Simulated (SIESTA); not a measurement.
SIESTA run on Li3Mg (I4/mmm, 4 atoms in the cell): self-consistent single point.

Method of the run: GGA PBEsol, numerical atomic orbitals DZP, PseudoDojo PBEsol standard norm-conserving potentials (rewritten from UPF to PSML) (SIESTA).

The change in words: lattice scaled by 0.98. Reference geometry:
```xyz
4
Lattice="-2.1579 2.1579 4.2782 2.1579 -2.1579 4.2782 2.1579 2.1579 -4.2782" Properties=species:S:1:pos:R:3 pbc="T T T"
Li     0.0000     0.0000     4.2782
Li     2.1579     0.0000     2.1391
Li     0.0000     2.1579     2.1391
Mg     0.0000     0.0000     0.0000
```

Reference input (self-consistent single point, DFT, GGA PBEsol, numerical atomic orbitals DZP, PseudoDojo PBEsol standard norm-conserving potentials (rewritten from UPF to PSML)): XC.functional = GGA; XC.authors = PBEsol; potentials = PseudoDojo PBEsol standard; PAO.BasisSize = DZP; PAO.EnergyShift = 0.01 Ry; MeshCutoff = 350 Ry; kgrid.MonkhorstPack = 11 11 11; OccupationFunction = FD; ElectronicTemperature = 50 meV; PAO.Polarization.NonPerturbative = true; MaxSCFIterations = 150; SCF.Mixer.Method = Pulay. This run's input differs from it in these lines:

```diff
@@ -10,7 +10,7 @@
 %endblock ChemicalSpeciesLabel
-LatticeConstant              5.255123 Ang
+LatticeConstant              5.150020 Ang
 %block LatticeVectors
-    -0.410633586    0.410633586    0.814100831
-     0.410633586   -0.410633586    0.814100831
-     0.410633586    0.410633586   -0.814100831
+    -0.410633551    0.410633551    0.814100916
+     0.410633551   -0.410633551    0.814100916
+     0.410633551    0.410633551   -0.814100916
 %endblock LatticeVectors
@@ -18,5 +18,5 @@
 %block AtomicCoordinatesAndAtomicSpecies
-     0.000000000    0.000000000    4.278200000  1
-     2.157930000    0.000000000    2.139100000  1
-     0.000000000    2.157930000    2.139100000  1
+     0.000000000    0.000000000    4.192636000  1
+     2.114771000    0.000000000    2.096318000  1
+     0.000000000    2.114771000    2.096318000  1
      0.000000000    0.000000000    0.000000000  2
```

Log, with long lists cut:

```
        iscf     Eharris(eV)        E_KS(eV)     FreeEng(eV)     dDmax    Ef(eV) dHmax(eV)
   scf:    1    -2183.501110    -2196.127963    -2196.142950  1.845643 -5.740121  6.672725
   scf:    2    -2196.414575    -2196.275451    -2196.290725  0.017168 -5.737539  4.849135
   scf:    3    -2196.516419    -2196.423191    -2196.438338  0.049884 -5.751801  0.213483
   scf:    4    -2196.426353    -2196.425201    -2196.440430  0.008851 -5.759988  0.084468
   scf:    5    -2196.425239    -2196.425224    -2196.440446  0.000894 -5.761732  0.055630
   scf:    6    -2196.425265    -2196.425247    -2196.440465  0.001322 -5.763382  0.001085
   scf:    7    -2196.425248    -2196.425247    -2196.440465  0.000027 -5.763601  0.000959
   scf:    8    -2196.425247    -2196.425247    -2196.440465  0.000013 -5.763621  0.000110
   scf:    9    -2196.425247    -2196.425247    -2196.440465  0.000002 -5.763630  0.000004
SCF Convergence by DM+H criterion
max |DM_out - DM_in|         :     0.0000018045
max |H_out - H_in|      (eV) :     0.0000044601
SCF cycle converged after 9 iterations

Using DM_out to compute the final energy and forces

siesta: E_KS(eV) =            -2196.4252

siesta: E_KS - E_eggbox =     -2196.4252

siesta: Atomic forces (eV/Ang):
     1   -0.000000   -0.000000   -0.000000
     2    0.000016   -0.000016    0.000000
     3   -0.000016    0.000016   -0.000000
     4   -0.000000   -0.000000    0.000000
   Tot   -0.000000   -0.000000   -0.000000
   Max    0.000016
   Res    0.000009    sqrt( Sum f_i^2 / 3N )
   Max    0.000016    constrained

Stress tensor Voigt[x,y,z,yz,xz,xy] (kbar):      -19.44      -19.44      -21.71        1.19        1.19       -0.20
(Free)E + p*V (eV/cell)    -2195.4950
   [... lines left out ...]
siesta: FreeEng =     -2196.440465
   [... lines left out ...]
siesta:    -0.012132   -0.000125    0.000745
siesta:    -0.000125   -0.012132    0.000745
siesta:     0.000745    0.000745   -0.013552

siesta: Cell volume =         75.002172 Ang**3

siesta: Pressure (static):
siesta:                Solid            Molecule  Units
siesta:           0.00013729          0.00013729  Ry/Bohr**3
siesta:           0.01260551          0.01260521  eV/Ang**3
siesta:          20.19625668         20.19576642  kBar
```

The run converged in 9 iterations. Against the reference run the pressure goes from 0.47 to 2.02 GPa. The free energy goes up by 2.7 meV/atom, far less than these pressures imply over the change in volume. The real-space mesh also changed with the cell, from 54 × 54 × 48 to 50 × 50 × 40 points, which likely shifts the energy by as much as the compression does, so this energy difference isn't a reliable cost of compression.

The starting cell comes from a database of computed structures (which also holds hypothetical and non-ambient phases and stackings), without a prior relaxation at this level. For this run, on top of that: lattice scaled by 0.98. Values carry the incompleteness of an atom-centred basis.
